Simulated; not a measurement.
For Hf₂N₂O (P2₁/m, No. 11, 10 atoms in the cell; start mp-776205), LDA (plane waves, PAW) gives:

| Quantity | Value |
|---|---|
| cohesive energy | 8.54 eV/atom |
| band gap | 0.99 eV |

### Question
What does r²SCAN+rVV10 (PAW) give for the same quantities?

### Answer

- cohesive energy: 7.59 eV/atom (shrinks by 0.95 eV/atom)
- band gap: 1.53 eV (rises by 0.54 eV)

Changes are worked out from the printed values.

Cohesive energies are taken against free spin-polarised atoms. The Hf atom was started with four unpaired electrons, while its true ground state is a triplet (5d²6s²), so both cohesive energies can be too large.

Unless a cell is named, each level is at its own relaxed cell (LDA 11.90, r²SCAN+rVV10 12.30 Å³/atom).

Levels without +SOC leave out spin–orbit coupling, which shifts energies and cells of such heavy elements.

Levels without +SOC have no spin–orbit coupling; where heavier elements are present it shifts gaps, mostly down, and can invert bands. Density-functional gaps are differences of (generalised) Kohn–Sham levels.

Caveats: the relaxation could not lower the start's symmetry, so the cell can be a saddle point above a distorted one (LDA, r²SCAN+rVV10). The program's density-functional and Hartree–Fock values are scalar-relativistic unless marked +SOC, with PAW data made under PBE.

A start named mp-… is a Materials Project structure, which need not be a measured phase.
